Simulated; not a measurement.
Consider this model of amorphous Al$_{42}$O$_{63}$.

```xyz
105
Lattice="10.1308 0.0440 0.0836 0.0440 10.4704 0.0691 0.0836 0.0691 10.5719" Properties=species:S:1:pos:R:3 pbc="T T T"
Al     7.8023     2.6617     6.7405
Al     7.7363     8.4581     7.9236
Al     0.7507     5.2311     7.6905
Al     8.6683     5.1105     5.3385
Al     0.7849     2.1232     7.0186
Al     4.3233     9.9994     3.0636
Al     2.5288     7.8849     3.0726
Al     6.6727     4.0858     0.9739
Al     6.8305     1.9265     9.9330
Al     3.6112     4.8515     1.8937
Al     2.1798     8.5183     5.8979
Al     5.5659     3.8937     7.7861
Al     6.9504     9.7123     4.3524
Al     3.6097     6.0253     7.1687
Al     6.5719    10.1122     1.0045
Al     5.3448     6.8534     2.3447
Al     4.9705     9.2469     6.4317
Al     2.9684     0.4994     8.3596
Al     4.6267     5.4687     9.7704
Al     5.8213     4.2612     4.0856
Al     3.2616     3.4699     6.1223
Al     4.1526     1.7200     0.5425
Al     9.3601     4.4637    10.5402
Al     0.1887     9.7685     7.9933
Al     8.6933     7.3952     3.0830
Al     7.8318     5.7429     8.3191
Al    10.0465     4.2026     2.9284
Al     0.2290     8.9461     0.4941
Al     8.0710     2.4158     3.6529
Al     2.8369     2.6429     3.4689
Al     2.1191     3.3787     9.6065
Al     1.3375     5.5685     4.7547
Al     9.3475    10.0567     5.2974
Al     6.3068     6.6468     5.7671
Al     1.5165     6.0644     0.6967
Al     2.4114     0.5072     4.9470
Al     5.0879     8.7772     9.5315
Al     9.3860     1.7638     0.6803
Al     2.4621     7.8760     8.9083
Al     5.1936     1.7147     5.3699
Al     7.6596     7.2311     0.5264
Al     1.6781     0.1947     1.9817
O      7.0430     7.1669     2.3917
O      8.5267     8.6963     4.3148
O      0.4068     0.3371     0.7896
O      4.7206     5.4779     3.2990
O      7.0481     5.5238     4.6268
O      3.4435     0.3506     1.5769
O      5.9077     8.2477     5.1207
O      9.6451     9.4182     9.5926
O      5.9664     0.1190     5.5973
O      1.3934     8.9237     2.1691
O      5.1116     5.5139     0.9284
O      7.9184     4.4189     6.9321
O      3.7338     7.7988     6.6477
O      3.1561     1.8939     9.6185
O      1.4561     7.6616    10.4040
O      3.1050     9.3397     4.3354
O      5.2317     5.4475     6.5363
O      0.9613     9.9936     5.4738
O      5.4976     2.9389     0.1785
O      4.2418     8.2152     2.4849
O      2.6403     5.0876     5.9501
O      9.2932     1.8060     6.6990
O      0.4916     2.9954    10.3006
O      8.1114     3.1374    10.5465
O      6.7209     3.4427     2.7073
O      1.6464     1.2637     3.3790
O      6.2949     5.0576     9.0039
O      2.5041     6.2927     2.1337
O      1.6094     4.1397     3.5887
O      9.3078     2.6254     2.2687
O      7.8805     7.3295     9.2966
O      1.7817     7.2705     4.6167
O      4.2252     3.3833     4.5586
O      2.0610     2.1810     5.7407
O      3.5224    10.4605     6.7103
O      6.1319    10.1350     2.7622
O      1.4308     8.5838     7.5642
O      9.5264     5.2693     8.9328
O      1.2220     0.7605     8.0576
O      6.7262     2.7057     5.1711
O      9.0942     7.9993     1.4016
O      2.0810     6.2470     8.1875
O      4.5927     2.5745     6.8818
O      6.7619     2.3902     8.1811
O      4.2311     7.1580     9.3422
O      8.2478     0.6744     4.2284
O      0.0959     5.4740     6.0806
O      3.9342     4.4800     8.4142
O      7.8401     0.7124     0.4340
O      8.8589     9.5410     7.0056
O      7.6470     6.9572     6.8969
O      7.8314     5.4187     0.6268
O      9.1035     3.6299     4.4593
O      1.4297     3.5569     7.8926
O      5.5038     0.5752    10.3636
O      3.4957     3.0414     1.8566
O      4.0481     1.0885     4.0875
O      6.0008     9.0490     7.9922
O      2.7742     4.8627    10.6147
O      6.2147     8.4969     0.3146
O      9.6183     5.9734     3.7380
O      3.4287     9.4814     9.2942
O      0.1810     5.0451     1.2150
```

The numbers are results of PBE, scalar-relativistic without spin-orbit coupling (plane waves to 420 eV, PAW), not measurements.

The cell was made by melting and quenching with the CHGNet potential and then relaxed with DFT. O atoms were pushed apart under 1.9 Å during the dynamics, to hinder bonds among them. The hot cell started wider than the set density and was brought back towards it in steps. It is the lowest in DFT energy of 2 quenches. It is a model cell: composition and starting density were chosen by hand, and all elements were melted together. No dispersion term was used. Its density started from a set value of 3.19 and ended at 3.17 g/cm³. The quench (nominally 110 K/ps over its main leg) was far faster than any real one, so the model tends to hold more defects than a real film. A cell of this size samples the disorder only roughly. Volume and shape were free in the relaxation.

Bonds are counted up to Al-Al 2.66 Å, Al-O 2.26 Å, O-O 1.58 Å. Two cations that share two anions don't count as bonded, nor two that share one unless they lie closer than Al-Al 2.59 Å.

Question: Give the coordination numbers, mean bond lengths and angles.

Answer: 
```yaml
Mean coordination of Al by anions: 4.64 (16 with 4, 25 with 5, 1 with 6)
Mean coordination of O: 3.10 (2 with 2, 53 with 3, 8 with 4)
Mean Al-O bond: 1.858 Å (spread 0.083 Å, 195 counted)
Bond angle at Al: mean 106.9°, spread 23.1°
Bond angle at O: mean 115.1°, spread 17.2°
```

Question: List the pairs of like atoms that count as bonded by the rules above.

Answer: There are none by these rules.
